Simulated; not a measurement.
How the enthalpy of formation of AuBr (I4₁/amd, No. 141, 8 atoms in the cell; start mp-570140) moves with the method

No measured value is used here.

```csv
level (code),value (eV/atom)
LDA,0.028
PBE,-0.123
PBEsol,-0.017
PBE-D3(BJ),0.001
PBE-D4,0.005
```

Density-functional levels without +SOC have no spin–orbit coupling, which shifts binding energies of heavy elements. LDA, PBE, PBEsol, PBE-D3(BJ), PBE-D4: an element's reference phase differs from the standard state of thermochemical tables. LDA, PBE, PBEsol, PBE-D3(BJ), PBE-D4: the relaxation could not lower the start's symmetry, so the cell can be a saddle point above a distorted one. Each level is taken at its own relaxed cell. The program's density-functional and Hartree–Fock values are scalar-relativistic unless marked +SOC, with PAW data made under PBE.

A start named mp-… is a Materials Project structure, which need not be a measured phase.

The program is a code for electronic structure.
